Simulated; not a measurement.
We consider LiAlO2 (R-3m, No. 166; cell taken from a computed entry), described by PBE0 (PAW).

Numerical settings: plane-wave cutoff 500 eV, 8×8×8 k mesh, gaussian smearing 0.02 eV, scalar-relativistic PAW data made under PBE.

Cell (relaxed with r²SCAN):

```cif
data_Al3Li3O6
_chemical_formula_sum 'Li3 Al3 O6'
_space_group_name_H-M_alt 'R-3m :H'
_space_group_IT_number 166
_space_group_name_Hall '-R 3 2"'
_cell_length_a 2.79673
_cell_length_b 2.79673
_cell_length_c 14.16165
_cell_angle_alpha 90.000
_cell_angle_beta 90.000
_cell_angle_gamma 120.000
loop_
_atom_site_label
_atom_site_type_symbol
_atom_site_symmetry_multiplicity
_atom_site_Wyckoff_symbol
_atom_site_fract_x
_atom_site_fract_y
_atom_site_fract_z
_atom_site_occupancy
Li1 Li 3 a 0.00000 0.00000 0.00000 1
Al1 Al 3 b 0.00000 0.00000 0.50000 1
O1 O 6 c 0.00000 0.00000 0.23845 1
```
(The calculation used a cell of 4 atoms; values per cell refer to that cell.)

Predict the band gap.


* **band gap**: 9.21 eV (on the SCF k mesh)

Note: cell and atoms aren't relaxed at this level (largest force component 0.05 eV/Å, pressure -0.7 GPa).
